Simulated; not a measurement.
A 48-atom cell of Ga on the Mo site in monolayer 1H MoS2, charge 0, off equilibrium (a step of a relaxation). Computed with PBE, PAW (plane waves to 420 eV). 3×3×1 Γ-centred k-points, spin-polarised from a moment of 1 μB. The relaxation began from host sites, with small random moves.

```
48
Lattice="12.739 0.000 0.000 -6.369 11.032 0.000 0.000 0.000 20.000" Properties=species:S:1:pos:R:3 pbc="T T T"
Ga     0.008     1.840    10.059
S      1.632     0.963    11.555
S      1.629     0.903     8.393
Mo    -1.628     4.603    10.048
S      0.001     3.732    11.539
S      0.045     3.649     8.411
Mo    -3.183     7.348     9.995
S     -1.599     6.436    11.557
S     -1.589     6.427     8.440
Mo    -4.753    10.073    10.038
S     -3.178     9.200    11.563
S     -3.191     9.198     8.433
Mo     3.180     1.855    10.058
S      4.778     0.924    11.570
S      4.769     0.923     8.441
Mo     1.589     4.537     9.992
S      3.154     3.662    11.514
S      3.152     3.629     8.450
Mo     0.005     7.358    10.006
S      1.599     6.440    11.559
S      1.595     6.431     8.444
Mo    -1.587    10.120     9.999
S     -0.002     9.200    11.557
S      0.002     9.201     8.442
Mo     6.377     1.835     9.997
S      7.959     0.911    11.560
S      7.958     0.928     8.437
Mo     4.783     4.594     9.994
S      6.376     3.673    11.567
S      6.369     3.679     8.446
Mo     3.179     7.348    10.001
S      4.771     6.435    11.556
S      4.770     6.441     8.438
Mo     1.585    10.107    10.000
S      3.183     9.190    11.571
S      3.186     9.200     8.444
Mo     9.533     1.885    10.032
S     11.089     0.907    11.549
S     11.095     0.890     8.449
Mo     7.970     4.595    10.003
S      9.530     3.687    11.508
S      9.525     3.625     8.441
Mo     6.369     7.352     9.991
S      7.970     6.438    11.564
S      7.971     6.434     8.437
Mo     4.827    10.145     9.992
S      6.313     9.213    11.563
S      6.332     9.156     8.408
```

**Question.** Which atoms (counted from 1) feel the largest forces, and how much energy is released by the end of this relaxation?

**Answer.** 
```json
[
 {"atom": "Mo46", "Fx": "-2.12", "Fy": "-1.41", "Fz": "-0.20", "size (eV/Å)": "2.55"},
 {"atom": "Mo13", "Fx": "1.34", "Fy": "-1.05", "Fz": "-1.82", "size (eV/Å)": "2.49"},
 {"atom": "Mo16", "Fx": "0.02", "Fy": "2.45", "Fz": "-0.47", "size (eV/Å)": "2.49"},
 {"atom": "Mo37", "Fx": "-0.81", "Fy": "-1.59", "Fz": "-0.96", "size (eV/Å)": "2.02"},
 {"atom": "Mo4", "Fx": "0.52", "Fy": "0.58", "Fz": "-1.85", "size (eV/Å)": "2.01"},
 {"atom": "S41", "Fx": "0.08", "Fy": "0.12", "Fz": "1.62", "size (eV/Å)": "1.62"}
]
```
Relaxation lowers the energy by 0.90 eV.
